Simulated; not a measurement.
Short convergence ladders for the (110) slab of Mo (cut from a parent of space group no. 229; 5 atoms in the cell)

```
CELL_PARAMETERS angstrom
      2.71434     0.00000     0.00000
     -3.61912     2.55910     0.00000
      0.00000     0.00000    22.86500
ATOMIC_POSITIONS crystal
  Mo 0.00000 0.00000 0.30615
  Mo 0.00000 0.50000 0.40307
  Mo 0.00000 0.00000 0.50000
  Mo 0.00000 0.50000 0.59693
  Mo 0.00000 0.00000 0.69385
```

Base method: LDA (PW92), PAW files made with PBE (plane waves).

Base settings: basis.ecutwfc = 420 eV; kpoints.mp_grid.grid = 10 10 1; hamiltonian.xc = lda; hamiltonian.pseudopotentials = {kind: paw} (the program's default PAW files); scf.occupations.method = fermi_dirac; scf.occupations.width = 0.1 eV.

The count of work is k-points × plane waves × bands × iterations; it is no time. 

**The vacuum**

The mesh stays at the base's, so the ladder's end is converged at best in this setting alone.

Only quantities that move along the ladder and can be compared are tabulated.

| vacuum between outermost atoms (Å) | free energy less the last step's (meV/atom) | largest difference of a force vector from the last step's (eV/Å) | count of work / last |
|---|---|---|---|
| 3.0 | -278.21 | 1.421 | 0.25 |
| 4.0 | -95.14 | 0.623 | 0.30 |
| 5.0 | -24.90 | 0.165 | 0.32 |
| 6.0 | -5.70 | 0.039 | 0.34 |
| 7.0 | -1.25 | 0.010 | 0.37 |
| 8.0 | -0.29 | 0.003 | 0.43 |
| 10.0 | -0.02 | 0.000 | 0.49 |
| 12.0 | -0.01 | 0.000 | 0.54 |
| 14.0 | 0.00 | 0.000 | 0.59 |
| 17.0 | -0.01 | 0.000 | 0.66 |
| 20.0 | 0.00 | 0.000 | 0.74 |
| 25.0 | -0.01 | 0.000 | 0.87 |
| 30.0 | 0.00 | 0.000 | 1.0 |

Smallest vacuum between outermost atoms (Å) that holds the forces within 0.005 eV/Å of the last step, with all finer ones: 8.0, at 0.43 of the last step's count of work; the step before is off by 0.010 eV/Å.

Smallest vacuum between outermost atoms (Å) that holds the free energy within 2 meV/atom of the last step, with all finer ones: 7.0, at 0.37 of the last step's count of work; the step before is off by 5.7 meV/atom.

**The plane-wave cutoff**

The mesh stays at the base's, so the ladder's end is converged at best in this setting alone.

Only quantities that move along the ladder and can be compared are tabulated.

| basis.ecutwfc | free energy less the last step's (meV/atom) | largest difference of a force vector from the last step's (eV/Å) | count of work / last |
|---|---|---|---|
| 210 eV | 2141.32 | 0.241 | 0.12 |
| 250 eV | 407.97 | 0.039 | 0.17 |
| 295 eV | 51.01 | 0.003 | 0.21 |
| 355 eV | 1.70 | 0.000 | 0.27 |
| 420 eV | 0.28 | 0.000 | 0.36 |
| 505 eV | 0.17 | 0.000 | 0.45 |
| 630 eV | 0.03 | 0.000 | 0.65 |
| 840 eV | 0.00 | 0.000 | 1.0 |

Coarsest basis.ecutwfc that holds the free energy within 2 meV/atom of the last step, with all finer ones: 355 eV, at 0.27 of the last step's count of work; the step before is off by 51 meV/atom.

Coarsest basis.ecutwfc that holds the forces within 0.005 eV/Å of the last step, with all finer ones: 295 eV, at 0.21 of the last step's count of work; the step before is off by 0.039 eV/Å.

**The depth of the slab**

On a (110) slab of Mo (cut from a parent of space group no. 229; 1 atoms in the cell), and deeper slabs.

Surface energy = (E_slab − N e_bulk)/2A, with e_bulk from the bulk crystal on its finest mesh (680 k-points); errors per atom of slab and bulk, whose meshes differ, grow with N. The bulk cell stands at -6.0 GPa at this level, so the slab is strained in the plane.

The mesh stays at the base's, so the ladder's end is converged at best in this setting alone.

Only quantities that move along the ladder and can be compared are tabulated.

| atoms | unrelaxed surface energy (J/m²) | count of work / last |
|---|---|---|
| 1 | 3.748 | 0.025 |
| 2 | 3.334 | 0.054 |
| 3 | 3.418 | 0.088 |
| 4 | 3.349 | 0.14 |
| 5 | 3.359 | 0.20 |
| 6 | 3.361 | 0.29 |
| 7 | 3.357 | 0.36 |
| 9 | 3.370 | 0.54 |
| 10 | 3.387 | 0.64 |
| 13 | 3.392 | 1.0 |

Smallest size that holds the unrelaxed surface energy within 0.05 J/m² of the last step, with all finer ones: 3, at 0.088 of the last step's count of work; the step before is off by 0.058 J/m².

On the base run: the starting cell has typed, rounded lattice constants, without a prior relaxation at this level. The slab is cut from that crystal, and its faces are unrelaxed. Its lattice was rescaled by up to half a per cent. Spin polarisation is off.

Left out of this page: 1 run of the series outside the window shown, repeating another row's setting, or not comparable.

Keys are those of the program.
